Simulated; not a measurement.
## Worked sum: energy of one form of H8C5 over another

Subject: the energy of one form of H8C5 over another. Both are molecular crystals of bicyclo[1.1.1]pentane, so they differ in packing and not in the molecule. The value is E(A) − E(B), in meV per atom.

A: H8C5 (Pbcn), 52 atoms in the cell; this is a structure built by hand that this text hasn't matched to a measured one. Conventional cell: a = 8.0415 Å, b = 5.9359 Å, c = 9.1623 Å, α = 90.00°, β = 90.00°, γ = 90.00°.

B: H8C5 (P-1), 26 atoms in the cell; this is a structure built by hand that this text hasn't matched to a measured one. Conventional cell: a = 5.222 Å, b = 5.666 Å, c = 8.159 Å, α = 83.49°, β = 84.18°, γ = 67.12°.

Setting: static, neutral cells (PAW) whose structures rest at the PBE+D3(BJ) level. The program runs with its default PAW set. Other levels take these structures. The lattices are those relaxed with PBE+D3(BJ), so at other levels the solids can be strained, which adds to the spread. Larger cells are relaxed from a start prepared with the learned potential CHGNet, on a coarser mesh till forces fall under 0.03 eV/Å, which some starts already meet.

Total energies of the cells in eV, at zero smearing width. They compare only within one column; the weights balance every element.

```csv
cell,atoms,weight,PBE+D3(BJ),LDA
A: H8C5 (Pbcn),52,+1,-5526.62409,-5354.09146
B: H8C5 (P-1),26,−2,-2763.29411,-2677.02940
```

PBE+D3(BJ): (-5526.62409) − 2 × (-2763.29411) = -0.036 eV; dividing by 52 atoms gives -1 meV/atom.

LDA: (-5354.09146) − 2 × (-2677.02940) = -0.033 eV; dividing by 52 atoms gives -1 meV/atom.
